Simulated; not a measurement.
The parent structure is KMgF₃ in the cubic perovskite structure (space group Pm-3m, No. 221).

```
CELL_PARAMETERS angstrom
      4.05412     0.00000     0.00000
      0.00000     4.05412     0.00000
      0.00000     0.00000     4.05412
ATOMIC_POSITIONS crystal
  K  0.00000 0.00000 0.00000
  Mg 0.50000 0.50000 0.50000
  F  0.50000 0.00000 0.50000
  F  0.00000 0.50000 0.50000
  F  0.50000 0.50000 0.00000
```

Cartesian axes are those of the cell as printed.

Computed with PBE, no SOC.

Strains are applied to the cell and any free atomic positions relax; under biaxial strain the out-of-plane vector relaxes too.

One change was made to it. Results:

The energy rises by 7.7 meV/atom; the band gap goes up by 0.23 eV to 7.19 eV.

**Question.** Name the change that was made.
A. biaxial strain −0.50 %, plane normal [111], relaxed out of plane
B. biaxial strain −1.50 %, plane normal [111], relaxed out of plane
C. biaxial strain −2.50 %, plane normal [111], relaxed out of plane
D. biaxial strain −1.00 %, plane normal [111], relaxed out of plane

**Answer.** C, biaxial strain −2.50 %, plane normal [111], relaxed out of plane. For comparison, the band gap in the other runs: biaxial strain −0.50 %, plane normal [111], relaxed out of plane gives 7.01 eV; biaxial strain −1.00 %, plane normal [111], relaxed out of plane gives 7.05 eV; biaxial strain −1.50 %, plane normal [111], relaxed out of plane gives 7.10 eV.

Whether these cells are dynamically stable was not tested.
